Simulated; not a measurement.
Start from MgB$_{2}$ (space group P6/mmm, No. 191; relaxed with 0.1 eV smearing).

```xyz
3
Lattice="3.0640 0.0000 0.0000 -1.5320 2.6535 0.0000 0.0000 0.0000 3.4977" Properties=species:S:1:pos:R:3 pbc="T T T"
Mg     0.0000     0.0000     0.0000
B      1.5320     0.8845     1.7488
B      0.0000     1.7690     1.7488
```

Cartesian axes are those of the cell as printed.

Computed with DFT with PBEsol, PAW potentials and a 420 eV plane-wave cutoff, no spin-orbit coupling.

Strains are applied to the cell and any free atomic positions relax; under biaxial strain the out-of-plane vector relaxes too.

One change was made to it. Results:

The pressure (mean of the normal stresses, compression positive) goes from zero to -1.6 GPa; the shortest interatomic distance rises by 0.009 Å to 1.778 Å; the band gap stays zero.

Problem. Which of these changes matches the shifts?
(A) biaxial strain +0.50 %, plane normal [001], relaxed out of plane
(B) biaxial strain −0.50 %, plane normal [001], relaxed out of plane
(C) biaxial strain +3.00 %, plane normal [001], relaxed out of plane
(D) biaxial strain +2.50 %, plane normal [001], relaxed out of plane
(E) biaxial strain +2.00 %, plane normal [001], relaxed out of plane

Solution. A, biaxial strain +0.50 %, plane normal [001], relaxed out of plane. For comparison, the pressure in the other runs: biaxial strain −0.50 %, plane normal [001], relaxed out of plane gives 1.7 GPa; biaxial strain +3.00 %, plane normal [001], relaxed out of plane gives -8.5 GPa; biaxial strain +2.00 %, plane normal [001], relaxed out of plane gives -5.9 GPa; biaxial strain +2.50 %, plane normal [001], relaxed out of plane gives -7.2 GPa.

No phonon test of stability was made. All final runs are without spin polarisation.
